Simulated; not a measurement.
How the cohesive energy of L1₂ (Cu3Au-type) Pt₃Co moves with the method

No measured value is used here.

| level (code) | value (eV/atom) | cell (Å³/atom) |
|---|---|---|
| LDA | ? | 13.73 |
| PBE | 5.47 | 14.66 |
| PBEsol | 6.32 | 14.05 |
| PBE-D4 | 6.13 | 14.25 |
| PBEsol-D3(BJ) | 6.98 | 13.66 |
| r²SCAN-D4 | ? | 14.38 |
| B3LYP (VWN-RPA form) | 4.15 | 15.35 |

Problem. Some entries are withheld; supply them.

Solution. 
- LDA, value (eV/atom): 7.04
- r²SCAN-D4, value (eV/atom): 5.80

Free atoms are spin-polarised, in the lowest state found; at levels without +SOC their spin–orbit coupling is left out. Spin-polarised runs: LDA (parallel moments), PBE (parallel moments), PBEsol (parallel moments), PBE-D4 (parallel moments), PBEsol-D3(BJ) (parallel moments), r²SCAN-D4 (parallel moments), B3LYP (VWN-RPA form) (parallel moments). Density-functional levels without +SOC have no spin–orbit coupling, which shifts binding energies of heavy elements. PBE, PBEsol, PBE-D4, PBEsol-D3(BJ), B3LYP (VWN-RPA form): the free atom's electronic state is in doubt. Each level is taken at its own relaxed cell. Cutoffs and k meshes differ between the levels. The program's density-functional and Hartree–Fock values are scalar-relativistic unless marked +SOC, with PAW data made under PBE.
